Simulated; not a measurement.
Seebeck coefficient (μV/K, mean over directions) of n-type Ge (Fd-3m) against carrier density, HSE06, rigid bands. Computed gap 0.77 eV; densities at which minority carriers matter at this gap, or further valleys turn the trend, are left out. Conductivity mass 0.121 mₑ (harmonic mean over directions), N_c = 9.0e18 cm⁻³ at 300 K.

```
electron density  300 K  500 K  800 K
----------------  -----  -----  -----
3e18 cm⁻³          -325   -392   -461
1e19 cm⁻³          -226    ___    ___
3e19 cm⁻³          -145   -203   -268
1e20 cm⁻³           -76   -120   -179
3e20 cm⁻³           -42    -74   -120
1e21 cm⁻³           ___    -52    -82
```

Problem. Some entries are withheld; supply them.

Solution. 
- 1e19 cm⁻³, 500 K: -290
- 1e19 cm⁻³, 800 K: -359
- 1e21 cm⁻³, 300 K: -31

Rigid bands with a gap fixed in temperature, one relaxation time for all states, no polarons or phonon drag, and whether or not such doping can be reached. Spin-orbit coupling is left out. Geometry: cell and atoms relaxed with PBEsol.
